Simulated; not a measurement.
A user runs the program on a (001) slab of Ru (cut from a parent of space group no. 194; 4 atoms in the cell) and asks whether the run is sound. The aim is a self-consistent single point with DFT, PBE, plane waves, PAW files.

Cell that was meant: a = 2.6442 Å, b = 2.6442 Å, c = 22.4022 Å, α = 90.00°, β = 90.00°, γ = 120.00°.

Part of the input:

Input:
```yaml
    - { symbol: Ru, position: [0.33333300, 0.66666700, 0.64289200] }
    - { symbol: Ru, position: [0.66666700, 0.33333300, 0.54762900] }
kpoints:
  mp_grid: { grid: [1, 1, 1] }
hamiltonian:
  xc: pbe
  pseudopotentials: { paw: { folder: ./paw }, kind: paw }
```

Output (repeated stretches shortened):

```
   [... lines left out ...]
Bands: 39, of which v1, the nominal top of the filled ones, is band 32 counted from 1 (31 counted from 0)
Symmetry: 6 space group operations
k-points: 1
Initial density: superposition of atomic densities (neutral atoms: chi_scale 0, normalization atom)
Initial wavefunctions: pseudopotential atomic-orbital guess
Eigensolver: davidson
Functional: x = pbe(κ = 0.804, μ = 0.2195149727645171), c = pbe(β = 0.06672455060314922)
SCF iter   1: F=—  HF=-23519.885006 eV  |F-HF|=—  |Δ(HF+E_count)|=         —  Δρ=1.33e-1  dr2=4.45e1  ethr=3.10e-3  p=0.000 e·Å  D=2.85e-13 V/Å  ΔV_dip=-0.00 eV  dr2_dipole=2.62e-7  V_vac-E_F(+/−)=6.87/6.87 eV  ⟨swp⟩=7.0  Hψ=158  notcnv=0
all-band conjugate gradients solve this SCF's bands
efield: sawtooth ramp at fractional position 0.9500 (placed from the atoms, in the widest stretch of the axis that holds none …
   [... lines left out ...]
SCF iter  27: F=—  HF=-23514.462567 eV  |F-HF|=—  |Δ(HF+E_count)|=   1.88e-7  S|Δr|=    0.00e0  Δρ=8.27e-6  dr2=2.39e-7  ethr=7.90e-10  p=-0.000 e·Å  D=-2.93e-6 V/Å  ΔV_dip=0.00 eV  dr2_dipole=2.11e-9  V_vac-E_F(+/−)=6.05/6.05 eV  ⟨swp⟩=1.0  Hψ=38  [...]
SCF iter  28: F=-23514.462567 eV  HF=-23514.462567 eV  |F-HF|=2.07e-8  |Δ(HF+E_count)|=   1.08e-7  S|Δr|=    0.00e0  Δρ=5.12e-6  dr2=9.31e-8  ethr=1.56e-10  p=-0.000 e·Å  D=-1.19e-6 V/Å  ΔV_dip=0.00 eV  dr2_dipole=9.39e-9  V_vac-E_F(+/−)=6.05/6.05 [...]
SCF 1 converged in 28 iterations: F = -23514.462567 eV  dr2 = 9.31e-8
Stability not checked (fill_not_monotonic)
Free energy (F): -23514.462567 eV
Internal energy: -23514.416655 eV  (E = F + TS)
E sigma→0 (E₀):  -23514.451089 eV
Entropy (-TS):   -0.045912 eV (-11.478 meV/atom)
Fermi energy:    5.563369 eV
Dipole field:    D = -0.000160 V/Å  (p = -0.000120 e·Å, saw-weighted, corrected)
Work function:   Φ+ = 6.0542 eV   Φ− = 6.0506 eV
Levels:          The Fermi level and band energies are counted from a zero that moves with the ramp; work functions are not
--- Forces (eV/Å), atoms counted from 1 ---
  atom   1  Ru     0.00000000     0.00000000    -3.36153252
  atom   2  Ru     0.00000000     0.00000000     1.74705209
  atom   3  Ru    -0.00000000     0.00000000    -1.74735612
  atom   4  Ru     0.00000000    -0.00000000     3.36184188
```

Q: Is anything amiss in this input, and did it matter?

A: The run is not sound. The fault is a single k-point for a small metallic cell. One k-point cannot sample the Fermi surface of a small cell. To fix it, use a converged k-point mesh. The run converged in 28 iterations without an error; against the sound input the largest force goes from 0.568 to 3.362 eV/Å.

An input that runs soundly differs in these lines (not the only fix; some lines may just follow from the change or write a value another way):
```diff
-  mp_grid: { grid: [1, 1, 1] }
+  mp_grid: { grid: [11, 11, 1] }
```

With that input, the run converged in 8 iterations: Fermi level (on the code's own zero) 6.44 eV; largest force (vector length) 0.568 eV/Å (DFT, PBE, plane waves, a different PAW file for Ru, so total energies of the two runs are not compared).

On the sound input: the starting cell comes from a database of computed structures (which also holds hypothetical and non-ambient phases and stackings), without a prior relaxation at this level. The slab is cut from that crystal, and its faces are unrelaxed. Its lattice was rescaled in the plane by a random factor within 2.5 % of one. Spin polarisation is off.
